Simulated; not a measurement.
Step 5 of a relaxation of a melt-quenched model of amorphous Ta18O40. It is a model cell: composition and starting density were chosen by hand, and all elements were melted together.

```xyz
58
Lattice="9.5771 0.0000 0.0000 0.0000 9.5771 0.0000 0.0000 0.0000 9.5771" Properties=species:S:1:pos:R:3 pbc="T T T"
Ta     4.6932     1.8303     3.6777
Ta     9.3022     6.9111     9.1621
Ta     5.6054     8.6938     7.3397
Ta     0.8037     3.3962     5.3138
Ta     5.3507     1.4925     0.4699
Ta     2.9270     6.7755     8.7252
Ta     4.5830     5.1945     4.8597
Ta     8.7840     4.9238     7.2697
Ta     8.0660     6.8161     5.3200
Ta     7.1148     5.7867     2.2038
Ta     8.8079     2.3876     2.1408
Ta     2.7613     2.9251     8.2993
Ta     5.3554     4.9617     8.6058
Ta     2.3140     0.6970     6.1221
Ta     1.5423     0.2925     0.3287
Ta     1.7369     6.5416     5.0689
Ta     7.9639     1.1627     5.4765
Ta     0.2001     8.5207     3.6517
O      5.6782     5.3886     1.0345
O      1.1529     9.3922     2.1417
O      3.9985     9.3005     6.6565
O      3.1281     1.2767     4.4274
O      0.5161     3.0453     3.4379
O      1.3425     6.9534     3.2693
O      8.7552     6.9589     7.2475
O      6.9598     2.0398     1.2964
O      5.7611    -0.0512     9.1560
O      9.5931     5.3212     5.2451
O      6.2013     1.4866     4.6779
O      4.9800     7.0197     8.3636
O      7.2403     4.6975     8.2808
O      5.0154     4.8758     6.6375
O      3.7391     6.8202     4.6712
O      8.4918     0.9265     3.3599
O      3.5521     2.3972     6.7552
O      0.2078     8.8299     9.1089
O      2.8912     8.4975     0.0160
O      5.1265     3.0232     8.8882
O      7.8590     6.8453     0.7388
O      4.6958     0.7774     2.1450
O      2.4869     4.6195     5.1108
O      8.5349     8.8639     5.2158
O      0.3432     1.9735     0.7362
O      6.3719     7.6009     6.0456
O      1.0996     3.6872     7.3901
O      2.0695     6.8509     7.1001
O      8.1576     4.2817     2.1203
O      1.7662     1.0864     7.9709
O      3.2616     4.8147     8.8922
O      6.3682     5.6908     4.0757
O      1.6334     8.6669     5.1173
O      3.1827     1.7681     0.3230
O      0.5056     1.3964     5.6166
O      4.5961     3.7089     3.5823
O      8.2356     7.2161     3.2620
O      1.3398     6.3087     0.2532
O      6.9970     0.5239     6.9471
O      8.3608     3.0470     5.9011
```

Calculation: PBE, scalar-relativistic without spin-orbit coupling (plane waves to 420 eV, PAW). Sampling: the zone centre alone; Fermi-Dirac width 0.02 eV; no spin polarisation.

Question: Give the forces on the atoms.

Answer: 
```json
[
 {"atom": "Ta1", "Fx": "-0.14", "Fy": "-0.06", "Fz": "0.27"},
 {"atom": "Ta2", "Fx": "0.05", "Fy": "0.09", "Fz": "-0.28"},
 {"atom": "Ta3", "Fx": "-0.39", "Fy": "0.20", "Fz": "0.09"},
 {"atom": "Ta4", "Fx": "0.12", "Fy": "-1.00", "Fz": "-0.22"},
 {"atom": "Ta5", "Fx": "-0.22", "Fy": "0.10", "Fz": "-0.30"},
 {"atom": "Ta6", "Fx": "-0.15", "Fy": "-0.16", "Fz": "0.14"},
 {"atom": "Ta7", "Fx": "-0.20", "Fy": "-0.31", "Fz": "0.21"},
 {"atom": "Ta8", "Fx": "-0.03", "Fy": "-0.43", "Fz": "-0.11"},
 {"atom": "Ta9", "Fx": "0.06", "Fy": "0.08", "Fz": "0.07"},
 {"atom": "Ta10", "Fx": "0.04", "Fy": "0.01", "Fz": "-0.32"},
 {"atom": "Ta11", "Fx": "-0.15", "Fy": "0.09", "Fz": "-0.07"},
 {"atom": "Ta12", "Fx": "-0.15", "Fy": "0.19", "Fz": "-0.43"},
 {"atom": "Ta13", "Fx": "-0.20", "Fy": "0.01", "Fz": "-0.18"},
 {"atom": "Ta14", "Fx": "-0.10", "Fy": "0.53", "Fz": "0.05"},
 {"atom": "Ta15", "Fx": "0.34", "Fy": "-0.13", "Fz": "0.04"},
 {"atom": "Ta16", "Fx": "-0.13", "Fy": "-0.20", "Fz": "-0.22"},
 {"atom": "Ta17", "Fx": "0.03", "Fy": "0.04", "Fz": "0.10"},
 {"atom": "Ta18", "Fx": "-0.02", "Fy": "0.22", "Fz": "0.02"},
 {"atom": "O19", "Fx": "0.14", "Fy": "-0.02", "Fz": "-0.02"},
 {"atom": "O20", "Fx": "-0.11", "Fy": "-0.15", "Fz": "0.11"},
 {"atom": "O21", "Fx": "0.33", "Fy": "-0.14", "Fz": "0.08"},
 {"atom": "O22", "Fx": "0.06", "Fy": "0.09", "Fz": "-0.13"},
 {"atom": "O23", "Fx": "0.00", "Fy": "0.10", "Fz": "-0.19"},
 {"atom": "O24", "Fx": "0.00", "Fy": "-0.14", "Fz": "-0.07"},
 {"atom": "O25", "Fx": "-0.04", "Fy": "0.21", "Fz": "-0.19"},
 {"atom": "O26", "Fx": "0.22", "Fy": "0.06", "Fz": "0.09"},
 {"atom": "O27", "Fx": "0.03", "Fy": "-0.13", "Fz": "0.00"},
 {"atom": "O28", "Fx": "0.05", "Fy": "0.47", "Fz": "0.37"},
 {"atom": "O29", "Fx": "0.07", "Fy": "0.14", "Fz": "-0.13"},
 {"atom": "O30", "Fx": "0.08", "Fy": "0.12", "Fz": "-0.03"},
 {"atom": "O31", "Fx": "-0.13", "Fy": "0.02", "Fz": "0.13"},
 {"atom": "O32", "Fx": "0.01", "Fy": "0.01", "Fz": "0.00"},
 {"atom": "O33", "Fx": "-0.14", "Fy": "0.13", "Fz": "0.07"},
 {"atom": "O34", "Fx": "0.18", "Fy": "-0.09", "Fz": "0.10"},
 {"atom": "O35", "Fx": "0.24", "Fy": "-0.12", "Fz": "0.21"},
 {"atom": "O36", "Fx": "-0.05", "Fy": "0.13", "Fz": "-0.10"},
 {"atom": "O37", "Fx": "-0.17", "Fy": "0.28", "Fz": "0.12"},
 {"atom": "O38", "Fx": "0.15", "Fy": "-0.17", "Fz": "0.33"},
 {"atom": "O39", "Fx": "-0.25", "Fy": "-0.05", "Fz": "0.35"},
 {"atom": "O40", "Fx": "0.12", "Fy": "-0.12", "Fz": "0.10"},
 {"atom": "O41", "Fx": "0.51", "Fy": "0.32", "Fz": "-0.20"},
 {"atom": "O42", "Fx": "-0.01", "Fy": "-0.17", "Fz": "0.00"},
 {"atom": "O43", "Fx": "-0.01", "Fy": "0.02", "Fz": "-0.04"},
 {"atom": "O44", "Fx": "0.19", "Fy": "-0.19", "Fz": "-0.12"},
 {"atom": "O45", "Fx": "-0.17", "Fy": "0.33", "Fz": "0.15"},
 {"atom": "O46", "Fx": "0.11", "Fy": "0.10", "Fz": "-0.10"},
 {"atom": "O47", "Fx": "-0.04", "Fy": "-0.15", "Fz": "0.10"},
 {"atom": "O48", "Fx": "-0.10", "Fy": "0.19", "Fz": "0.02"},
 {"atom": "O49", "Fx": "0.02", "Fy": "-0.11", "Fz": "0.01"},
 {"atom": "O50", "Fx": "0.11", "Fy": "0.06", "Fz": "0.04"},
 {"atom": "O51", "Fx": "-0.16", "Fy": "-0.12", "Fz": "-0.01"},
 {"atom": "O52", "Fx": "0.09", "Fy": "-0.07", "Fz": "-0.05"},
 {"atom": "O53", "Fx": "-0.52", "Fy": "-0.03", "Fz": "-0.13"},
 {"atom": "O54", "Fx": "-0.07", "Fy": "-0.03", "Fz": "-0.22"},
 {"atom": "O55", "Fx": "0.05", "Fy": "0.01", "Fz": "0.22"},
 {"atom": "O56", "Fx": "0.20", "Fy": "0.06", "Fz": "0.24"},
 {"atom": "O57", "Fx": "0.07", "Fy": "-0.07", "Fz": "0.00"},
 {"atom": "O58", "Fx": "0.20", "Fy": "-0.04", "Fz": "0.03"}
]
```
(forces in eV/Å)
